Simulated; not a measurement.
Consider TiO2 in the rutile structure (space group P4_2/mnm, No. 136).

```
CELL_PARAMETERS angstrom
      4.64344     0.00000     0.00000
      0.00000     4.64344     0.00000
      0.00000     0.00000     2.96380
ATOMIC_POSITIONS crystal
  Ti 0.00000 0.00000 0.00000
  Ti 0.50000 0.50000 0.50000
  O  0.30513 0.30513 0.00000
  O  0.80513 0.19487 0.50000
  O  0.19487 0.80513 0.50000
  O  0.69487 0.69487 0.00000
```

Cartesian axes are those of the cell as printed.

Level of theory: PBE (plane waves to 420 eV, PAW, no spin-orbit coupling).

Base values:

| Property | Result |
|---|---|
| Electron mass | 0.58 mₑ along c, 1.2 mₑ across (at Γ) |
| Band gap | 1.86 eV |
| Pressure | 0.0 kbar |

It is then changed as follows: tensile biaxial strain of 0.60 % in the plane normal to [001], as in epitaxy on a mismatched substrate; the out-of-plane cell vector and the atoms relax.

Task: How does this affect the electron mass?

Result: The electron mass becomes 0.57 mₑ out of plane, 1.2 mₑ in plane (at Γ) (base: 0.58 mₑ along c, 1.2 mₑ across (at Γ)).

Task: Estimate the effect on the band gap.

Result: The band gap goes up by 0.015 eV (1.86 eV → 1.87 eV).

Task: What happens to the out-of-plane strain?

Result: The out-of-plane strain amounts to -0.36 %.

Task: What does the calculation give for the pressure after the change?

Result: The pressure (mean of the normal stresses, compression positive) goes from zero to -13.0 kbar.

Masses are band curvatures over ±0.01 Å⁻¹ around the edge. No phonon test of stability was made. The final runs are not spin-polarised.

The program is a first-principles code.
